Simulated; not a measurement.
Abridged output:

```
Relaxation: its limit of steps is 50 (relax.max_steps)
Pseudopotential: Y, paw, valence charge 11
Crystal: 2 atoms, lattice volume = 66.871 Å³
Basis set: ecut = 420 eV, 1307 PW (Γ), exchange–correlation on 50×50×80 points (8 copies of the dense FFT grid, shifted against one another)
Bands: 15, of which v1, the nominal top of the filled ones, is band 11 counted from 1 (10 counted from 0)
Symmetry: 8 space group operations
k-points: 546 of 3240
Functional: x = pbe(κ = 0.804, μ = 0.2195149727645171), c = pbe(β = 0.06672455060314922)
SCF iter   1: F=—  HF=-7697.395262 eV  |F-HF|=—  |Δ(HF+E_count)|=         —  Δρ=1.60e-3  dr2=1.36e-3  ethr=1.77e-3  ⟨swp⟩=4.3  Hψ=35669  notcnv=0
SCF iter   2: F=—  HF=-7697.395777 eV  |F-HF|=—  |Δ(HF+E_count)|=   5.15e-4  Δρ=1.04e-3  dr2=5.58e-4  ethr=6.17e-6  ⟨swp⟩=2.2  Hψ=18698  notcnv=0
SCF 1 converged in 8 iterations: F = -7697.396150 eV  dr2 = 3.17e-11
relax step   1: F+E_penalty+E_count = -7697.39614971 eV  Δ(F+E_penalty+E_count) = +0.000e0 eV  max|allowed force component| = 2.289e-2 eV/Å  Δτ_max = 0.0000 Å  (8 SCF iters, accepted)
Crystal: 2 atoms, lattice volume = 66.871 Å³
SCF iter   1: F=—  HF=-7697.396361 eV  |F-HF|=—  |Δ(HF+E_count)|=         —  Δρ=2.85e-4  dr2=4.39e-5  ethr=1.74e-7  ⟨swp⟩=2.7  Hψ=32771  notcnv=0
SCF iter   2: F=—  HF=-7697.396356 eV  |F-HF|=—  |Δ(HF+E_count)|=   5.34e-6  Δρ=1.71e-4  dr2=1.93e-5  ethr=1.74e-7  ⟨swp⟩=1.0  Hψ=8190  notcnv=0
SCF 2 converged in 6 iterations: F = -7697.396357 eV  dr2 = 1.54e-11
relax step   2: F+E_penalty+E_count = -7697.39635681 eV  Δ(F+E_penalty+E_count) = -2.071e-4 eV  max|allowed force component| = 3.415e-3 eV/Å  Δτ_max = 0.0107 Å  (6 SCF iters, accepted)
SCF converged after 6 iterations
Free energy (F): -7697.396357 eV
Internal energy: -7697.274136 eV  (E = F + TS)
E sigma→0 (E₀):  -7697.335246 eV
Entropy (-TS):   -0.122221 eV (-61.110 meV/atom)
Fermi energy:    9.128945 eV
--- Forces (eV/Å), atoms counted from 1 ---
  atom   1  Y      0.00000000    -0.00341453     0.00000000
  atom   2  Y     -0.00000000     0.00341453     0.00000000
--- Stress (GPa, compression-positive) ---
       -1.064336      -0.000000       0.000000
       -0.000000      -0.374667       0.000000
        0.000000       0.000000      -0.307929
  P = ⅓ Tr σ = -0.5823 GPa (-5.823 kbar)
--- Relaxed structure (2 steps of the walk, 2 accepted, 0 SCFs on fresh bases) ---
  atoms:
    - { symbol: Y, position: [0.6683529866941451, 0.33670597338829006, 0.7500000000000001] }
    - { symbol: Y, position: [0.331647013305855, 0.6632940266117102, 0.25] }
```

Q: What was computed, and what are the main results?

A: Y, 2 atoms in the cell, with PBE, no SOC. The last SCF converged to F = -7697.396357 eV, or -3848.6982 eV per atom, at a pressure of -0.58 GPa. The total energy compares only with runs of the same code, potentials and settings.

The cells carry an imposed strain or load. Whether these cells are dynamically stable was not tested. The final runs are not spin-polarised. The cell was made from Y in the hcp (Mg type) structure (space group P6_3/mmc, No. 194) by this change: uniaxial strain ε_xx = +1.50 %.

Keys are those of the program.
